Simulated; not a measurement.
The parent structure is CrI₃ in the BiI3 type structure (space group R-3, No. 148; a = 6.8182 Å, c = 19.4777 Å (hexagonal axes); ferromagnetic; layered, stacked along the Cartesian z axis).

All numbers come from Kohn–Sham DFT with the PBE-D3(BJ) functional, run with PAW and 420 eV plane waves, no spin-orbit coupling.

Base values:

- Band gap: 1.08 eV

It is then changed as follows: a free-standing slab of 2 layers (16 atoms, 8 a layer) is cut normal to the stacking axis, with 15 Å of vacuum, the in-plane cell relaxed and the moments of both layers parallel (ferromagnetic).

Question: Predict the new gap character.

Answer: The gap character comes out as direct at K–Γ (60 % along).

Question: Estimate the effect on the band gap.

Answer: The band gap rises by 0.11 eV to 1.19 eV.

Exfoliated CrI₃ bilayers order antiferromagnetically between the layers, unlike the ferromagnetic slab computed here, and the band edges can depend on that order. With I present, leaving out spin-orbit coupling can change the band edges. Stability against distortions was not tested. k-point labels follow each cell's own Brillouin zone.
